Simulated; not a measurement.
Consider SnS (space group Cmcm, No. 63; a = 4.055 Å, b = 11.347 Å, c = 4.060 Å; a molecular crystal). Axes: x, y, z lie along a, b, c of the conventional cell.

Level of theory: PBE-D3(BJ) (PAW; 420 eV plane waves; no SOC), earlier PAW set.

Strains are applied to the cell and any free atomic positions relax; under biaxial strain the out-of-plane vector relaxes too; under stress the whole cell relaxes.

One change was made to it. Results:

The band gap increases by 0.14 eV to 0.32 eV; the shortest interatomic distance shrinks by 0.003 Å to 2.596 Å.

**Question.** Which change produced these results?
A) uniaxial stress, 3 GPa compression along x
B) uniaxial stress, 1 GPa tension along z
C) biaxial strain +4.55 %, plane normal [001], relaxed out of plane

**Answer.** B, uniaxial stress, 1 GPa tension along z. For comparison, the band gap in the other runs: biaxial strain +4.55 %, plane normal [001], relaxed out of plane gives zero; uniaxial stress, 3 GPa compression along x gives zero.

Stability under load was not tested beyond the relaxation. The final runs are not spin-polarised. Gaps under 0.05 eV, about the width of the smearing, are given as zero. A zero or small gap of SnS can be the functional's error rather than a property of the material.
